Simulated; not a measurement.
A periodic model of amorphous Al32O48:

```
Al2O3
1.0
    9.75758    -0.34065    -0.25923
   -0.34065     9.61785    -0.27432
   -0.25923    -0.27432     9.79601
Al O
32 48
Direct
  0.29759   0.95460   0.85627
  0.72945   0.72337   0.76277
  0.10454   0.07136   0.59729
  0.60680   0.00251   0.75701
  0.25933   0.70182   0.62145
  0.87988   0.77929   0.01181
  0.42485   0.45171   0.06301
  0.86824   0.44676   0.64064
  0.16884   0.74165   0.13764
  0.19084   0.20796   0.99381
  0.68092   0.00161   0.04492
  0.45167   0.51767   0.61756
  0.46737   0.71558   0.87202
  0.61872   0.52991   0.34254
  0.18785   0.42006   0.24596
  0.69983   0.30142   0.89947
  0.62396   0.10976   0.29583
  0.81073   0.11349   0.54928
  0.83860   0.34232   0.18983
  0.90808   0.91696   0.30303
  0.39124   0.67320   0.32233
  0.60262   0.29458   0.57861
  0.35372   0.98119   0.13943
  0.69293   0.82701   0.46797
  0.41088   0.23965   0.81420
  0.91905   0.52365   0.93599
  0.33299   0.19395   0.40835
  0.15678   0.39630   0.72992
  0.18864   0.95263   0.35770
  0.98219   0.02080   0.83494
  0.03715   0.33217   0.44733
  0.96369   0.68115   0.52055
  0.34049   0.79670   0.76818
  0.75999   0.47592   0.26914
  0.43777   0.06122   0.77428
  0.65149   0.12520   0.62571
  0.53844   0.00151   0.15990
  0.00648   0.50365   0.51872
  0.12146   0.78070   0.54335
  0.92774   0.05609   0.66561
  0.83674   0.63494   0.64321
  0.27245   0.53266   0.69091
  0.02410   0.13614   0.97620
  0.01677   0.04154   0.41550
  0.10301   0.26222   0.60316
  0.73449   0.00114   0.39861
  0.83838   0.37868   0.01131
  0.99903   0.45635   0.79048
  0.21706   0.60161   0.24051
  0.25945   0.85166   0.02079
  0.26510   0.05565   0.50994
  0.51910   0.20485   0.40321
  0.55680   0.62576   0.74467
  0.14817   0.00098   0.76448
  0.59733   0.86660   0.90518
  0.74464   0.17630   0.18452
  0.37597   0.64472   0.50038
  0.88188   0.86784   0.86055
  0.84608   0.28828   0.50410
  0.44483   0.32647   0.65907
  0.46205   0.50215   0.24139
  0.25976   0.35591   0.09780
  0.78065   0.63564   0.92019
  0.24489   0.29393   0.84359
  0.23558   0.34377   0.39988
  0.59275   0.46554   0.50695
  0.67261   0.85957   0.64575
  0.58340   0.71552   0.35969
  0.32682   0.84257   0.28083
  0.85765   0.77867   0.41457
  0.32673   0.09616   0.99414
  0.70163   0.11386   0.90144
  0.72827   0.36899   0.73476
  0.26857   0.09174   0.25587
  0.81082   0.89730   0.13363
  0.06430   0.85383   0.23768
  0.52525   0.33547   0.94989
  0.01175   0.34973   0.26201
  0.01743   0.66147   0.03650
  0.41179   0.61021   0.99531
```

Methods: PBE, scalar-relativistic without spin-orbit coupling; r2SCAN, scalar-relativistic without spin-orbit coupling; HSE06, scalar-relativistic without spin-orbit coupling. Neutral PBE cell, which sets geometry, pressure and energy: sampling: a 2×2×2 Γ-centred mesh; Fermi-Dirac width 0.02 eV; no spin polarisation. Exact exchange is cut at the faces of this 10 Å cell, which leaves hybrid gaps a finite-size error.

It comes from a melt-quench run on a machine-learned potential (CHGNet), relaxed afterwards by DFT. O atoms were pushed apart during the dynamics, to hinder bonds among them. The hot cell started wider than the set density and was brought back towards it in steps. It is the lowest in DFT energy of 2 quenches. It is a model cell: composition and starting density were chosen by hand, and all elements were melted together. No dispersion term was used. A short ab initio anneal came between quench and relaxation. The simulated quench is rapid and tends to freeze in more defects than a deposited or slowly cooled glass has. Values belong to this one cell and scatter from quench to quench. Volume and shape were free in the relaxation.

Question: Give the pressure, the energy against reference phases and the spacing of the highest filled and lowest empty levels.

Answer: 
- Pressure on a 2×2×2 Γ-centred mesh = 1.2 kbar
- Largest force and stress component on that mesh (the relaxation ran on the zone centre alone) = 0.03 eV/Å and 0.1 GPa
- Energy relative to corundum (lowest mix at this level among the phases computed, not always the ambient ones) = 0.130 eV/atom
- Level gap on a 2×2×2 Γ-centred mesh (PBE) = 3.68 eV
- Level gap at the zone centre (PBE) = 3.68 eV
- Level gap at the zone centre (r2SCAN) = 4.31 eV
- Level gap at the zone centre (HSE06) = 5.38 eV
- Distance between the nearest levels spread over more than a fifth of the atoms or a third of the atoms of their main element (six at least) (PBE, zone centre) = 4.22 eV

Question: At PBE and the zone centre, how localised are the states just below and above the Fermi level (participation number: the atoms over which a state spreads)?

Answer: The highest filled state is spread over 5.9 atoms' worth, largest on O80, with weights by element (charge in smoothed Voronoi cells) O 0.95, Al 0.05. The lowest empty state is spread over 72.3 atoms' worth, largest on Al6, with weights by element (charge in smoothed Voronoi cells) O 0.61, Al 0.39.

At PBE the levels at the filled edge of the gap are localised (band-tail or defect states), and the nearest spread-out levels lie 4.2 eV apart at the zone centre.

Neighbours within Al-Al 2.66 Å, Al-O 2.26 Å, O-O 1.58 Å count as bonded. Two cations that share two anions don't count as bonded, nor two that share one unless they lie closer than Al-Al 2.59 Å.
